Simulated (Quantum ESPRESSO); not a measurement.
Troubleshooting Quantum ESPRESSO: a failed run on CsI (Pm-3m, 2 atoms in the cell). The aim is a self-consistent single point with DFT, PBE, plane waves, GBRV 1.5 ultrasoft (PBE) pseudopotentials.

Input:

```fortran
&CONTROL
    calculation = 'scf',
    prefix = 'pwscf',
    outdir = './tmp/',
    pseudo_dir = './',
    verbosity = 'high',
    tprnfor = .true.,
    tstress = .true.,
/
&SYSTEM
    ibrav = 0,
    nat = 2,
    ntyp = 2,
    ecutwfc = 40,
    ecutrho = 200,
    occupations = 'fixed',
    nbnd = 10,
    tot_charge = 1,
/
&ELECTRONS
    conv_thr = 1e-8,
/
ATOMIC_SPECIES
Cs   132.9055  cs_pbe_v1.uspp.F.UPF
I    126.9045  i_pbe_v1.uspp.F.UPF
CELL_PARAMETERS {angstrom}
   4.6008300000     0.0000000000     0.0000000000
   0.0000000000     4.6008300000     0.0000000000
   0.0000000000     0.0000000000     4.6008300000
ATOMIC_POSITIONS {bohr}
Cs    0.0000000000    0.0000000000    0.0000000000
I     4.3471543230    4.3471543230    4.3471543230
K_POINTS {automatic}
6 6 6  0 0 0
```

Output (repeated stretches shortened):

```
     Self-consistent Calculation

     iteration #  1     ecut=    40.00 Ry     beta= 0.70

---- Real-time Memory Report at c_bands before calling an iterative solver
           138 MiB given to the printing process from OS
            33 MiB allocation reported by mallinfo(arena+hblkhd)
------------------

     WARNING: integrated charge=    14.30000000, expected=    15.00000000

 %%%%%%%%%%%%%%%%%%%%%%%%%%%%%%%%%%%%%%%%%%%%%%%%%%%%%%%%%%%%%%%%%%%%%%%%%%%%%%
     Error in routine electrons (1):
     charge is wrong: smearing is needed
 %%%%%%%%%%%%%%%%%%%%%%%%%%%%%%%%%%%%%%%%%%%%%%%%%%%%%%%%%%%%%%%%%%%%%%%%%%%%%%

     stopping ...
```

Problem. From the messages shown, name the fault and mend the input.

Solution. The fault is an unintended net charge; here the program stops on it instead of giving results. To fix it, remove the charge. The program stopped with an error at about iteration 1.

An input that runs soundly differs in these lines (not the only fix; some lines may just follow from the change or write a value another way):
```diff
-    tot_charge = 1,
```

With that input, the run converged in 8 iterations: free energy E − TS -1754.3550 eV; top of the valence band (on the code's own zero) 2.95 eV; gap on the k-point mesh 3.82 eV; pressure 0.45 GPa (DFT, PBE, plane waves, GBRV 1.5 ultrasoft (PBE) pseudopotentials).

On the sound input: the starting cell comes from a database of computed structures (which also holds hypothetical and non-ambient phases and stackings), without a prior relaxation at this level. Its lattice was rescaled by a random factor within 2.5 % of one. Spin-orbit coupling is off.
